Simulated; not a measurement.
A structure of rock-salt TiN (1 1 1) on diamond (1 1 1) (film strained to the substrate, faces as cut) off equilibrium:

```
CELL_PARAMETERS angstrom
      5.05093    -0.00002     0.00990
      2.52544     4.37418     0.02749
      2.47064     0.67979    25.47568
ATOMIC_POSITIONS crystal
  C  0.20527 0.27170 0.03200
  C  0.50969 0.22978 0.03077
  C  0.19122 0.79936 0.03382
  C  0.51439 0.70497 0.03422
  C  0.09443 0.25399 0.09052
  C  0.57590 0.23977 0.08900
  C  0.08703 0.76253 0.09093
  C  0.57722 0.73360 0.09037
  C  0.74214 0.90441 0.10849
  C  0.24301 0.91711 0.11373
  C  0.74637 0.39994 0.10923
  C  0.24139 0.41988 0.11243
  C  0.71746 0.89768 0.17058
  C  0.21764 0.90332 0.17307
  C  0.71980 0.39514 0.17098
  C  0.21757 0.40404 0.17238
  C  0.37788 0.56393 0.19229
  C  0.87556 0.56221 0.19156
  C  0.37708 0.06507 0.19234
  C  0.87571 0.06118 0.19189
  C  0.35268 0.55240 0.25288
  C  0.85062 0.55228 0.25248
  C  0.35256 0.05300 0.25297
  C  0.85041 0.05216 0.25260
  C  0.00975 0.21493 0.27279
  C  0.51031 0.21586 0.27328
  C  0.00978 0.71511 0.27267
  C  0.51018 0.71552 0.27320
  C  0.98519 0.20437 0.33360
  C  0.48547 0.20549 0.33390
  C  0.98459 0.70506 0.33330
  C  0.48547 0.70464 0.33394
  C  0.64382 0.86817 0.35397
  C  0.14309 0.86642 0.35389
  C  0.64473 0.36755 0.35440
  C  0.14285 0.36880 0.35348
  C  0.61847 0.85911 0.41464
  C  0.11820 0.85492 0.41472
  C  0.62097 0.35646 0.41545
  C  0.11785 0.35946 0.41383
  C  0.27956 0.51359 0.43513
  C  0.77966 0.52395 0.43561
  C  0.27315 0.02424 0.43329
  C  0.77707 0.01857 0.43572
  C  0.25968 0.49666 0.49606
  C  0.75368 0.51972 0.49726
  C  0.24539 0.01499 0.49241
  C  0.75178 0.00471 0.49732
  C  0.89897 0.18480 0.51602
  C  0.40995 0.14805 0.51895
  C  0.93116 0.67235 0.52033
  C  0.40590 0.67758 0.51213
  C  0.84551 0.20744 0.57343
  C  0.35362 0.00457 0.57784
  C  0.03991 0.69929 0.57850
  C  0.30365 0.75082 0.56662
  N  0.35886 0.04087 0.62813
  N  0.97881 0.66201 0.62887
  N  0.74637 0.28145 0.61829
  N  0.98633 0.63623 0.72753
  N  0.31426 0.96446 0.72717
  N  0.64474 0.30682 0.72540
  N  0.60880 0.94704 0.82540
  N  0.94286 0.28134 0.82474
  N  0.27528 0.61441 0.82556
  N  0.23008 0.26094 0.92255
  N  0.57470 0.59103 0.92411
  N  0.90257 0.93333 0.92575
  Ti 0.66237 0.97896 0.68087
  Ti 0.00380 0.31811 0.68076
  Ti 0.33608 0.64971 0.67367
  Ti 0.29669 0.29176 0.77644
  Ti 0.62699 0.62338 0.77599
  Ti 0.96253 0.95796 0.77618
  Ti 0.92073 0.60075 0.87466
  Ti 0.25024 0.94138 0.87487
  Ti 0.59697 0.26990 0.87437
  Ti 0.54324 0.93651 0.96854
  Ti 0.88273 0.25262 0.98333
  Ti 0.22909 0.58036 0.96800
```

The numbers are results of PBE (plane waves to 420 eV, PAW), not measurements. Scalar-relativistic, without spin–orbit coupling; the runs are not spin-polarised. Its k-point mesh 6×6×1, Fermi–Dirac width 0.05 eV.

**Question.** What forces act on the atoms (eV/Å, in the order given), and what is the pressure?

**Answer.** 
| atom | Fx | Fy | Fz |
|---|---|---|---|
| C1 | -0.142 | -0.080 | 0.114 |
| C2 | -0.008 | -0.169 | -0.111 |
| C3 | 0.202 | -0.443 | 0.034 |
| C4 | 0.252 | 0.097 | 0.191 |
| C5 | -0.044 | 0.260 | 0.262 |
| C6 | 0.028 | 0.032 | 0.489 |
| C7 | -0.076 | 0.369 | 0.200 |
| C8 | -0.024 | -0.175 | 0.109 |
| C9 | 0.115 | 0.023 | -0.319 |
| C10 | -0.091 | -0.239 | 0.069 |
| C11 | 0.042 | 0.173 | -0.246 |
| C12 | 0.016 | -0.279 | 0.017 |
| C13 | 0.006 | -0.003 | 0.278 |
| C14 | 0.024 | 0.020 | -0.139 |
| C15 | -0.031 | -0.071 | 0.091 |
| C16 | 0.030 | 0.041 | -0.049 |
| C17 | -0.014 | -0.028 | -0.001 |
| C18 | 0.006 | 0.011 | -0.058 |
| C19 | -0.010 | -0.053 | -0.026 |
| C20 | 0.014 | 0.085 | -0.011 |
| C21 | 0.002 | -0.005 | 0.015 |
| C22 | 0.001 | -0.022 | 0.040 |
| C23 | 0.007 | 0.004 | 0.014 |
| C24 | -0.015 | -0.070 | 0.009 |
| C25 | 0.015 | 0.042 | -0.013 |
| C26 | 0.012 | 0.009 | -0.032 |
| C27 | 0.007 | 0.066 | 0.017 |
| C28 | 0.014 | 0.008 | -0.046 |
| C29 | -0.015 | -0.019 | 0.030 |
| C30 | -0.030 | -0.040 | -0.001 |
| C31 | 0.008 | -0.058 | -0.005 |
| C32 | -0.018 | -0.023 | 0.035 |
| C33 | 0.027 | 0.032 | -0.019 |
| C34 | 0.005 | 0.026 | -0.008 |
| C35 | 0.030 | 0.029 | -0.059 |
| C36 | 0.014 | 0.085 | 0.051 |
| C37 | -0.064 | -0.086 | -0.029 |
| C38 | -0.007 | -0.013 | 0.053 |
| C39 | -0.056 | -0.040 | 0.107 |
| C40 | -0.022 | -0.101 | -0.010 |
| C41 | 0.039 | 0.077 | -0.078 |
| C42 | -0.031 | 0.132 | -0.195 |
| C43 | 0.052 | 0.029 | 0.167 |
| C44 | 0.008 | -0.001 | -0.039 |
| C45 | 0.037 | 0.288 | 0.233 |
| C46 | -0.229 | -0.126 | 0.162 |
| C47 | -0.023 | -0.166 | 0.044 |
| C48 | 0.195 | 0.175 | 0.213 |
| C49 | -0.475 | 0.512 | -0.473 |
| C50 | 0.209 | 0.013 | -0.495 |
| C51 | 0.016 | -0.129 | -0.513 |
| C52 | -0.068 | -0.080 | -0.234 |
| C53 | 1.091 | -1.586 | -0.401 |
| C54 | -0.689 | -0.455 | -0.145 |
| C55 | 0.946 | 0.172 | -0.076 |
| C56 | -0.510 | 0.229 | -0.166 |
| N57 | 0.005 | -0.293 | 0.815 |
| N58 | 0.037 | -0.035 | 0.811 |
| N59 | -0.260 | 0.455 | 0.619 |
| N60 | 0.054 | 0.031 | 0.196 |
| N61 | 0.051 | -0.029 | 0.227 |
| N62 | 0.050 | 0.026 | 0.240 |
| N63 | 0.032 | 0.061 | -0.010 |
| N64 | -0.022 | 0.021 | -0.020 |
| N65 | 0.027 | 0.022 | -0.056 |
| N66 | -0.017 | 0.047 | -0.011 |
| N67 | 0.022 | -0.094 | 0.078 |
| N68 | 0.022 | 0.102 | -0.022 |
| Ti69 | -0.065 | 0.062 | -0.410 |
| Ti70 | -0.155 | 0.014 | -0.417 |
| Ti71 | -0.295 | 0.436 | 0.524 |
| Ti72 | 0.038 | 0.042 | -0.266 |
| Ti73 | 0.021 | -0.074 | -0.355 |
| Ti74 | 0.001 | 0.218 | -0.500 |
| Ti75 | -0.071 | -0.120 | 0.412 |
| Ti76 | -0.075 | 0.031 | 0.290 |
| Ti77 | 0.062 | -0.021 | 0.393 |
| Ti78 | -0.022 | 0.133 | -0.233 |
| Ti79 | -0.118 | 0.197 | -0.957 |
| Ti80 | -0.099 | 0.287 | -0.397 |

Pressure: 4.61 GPa.
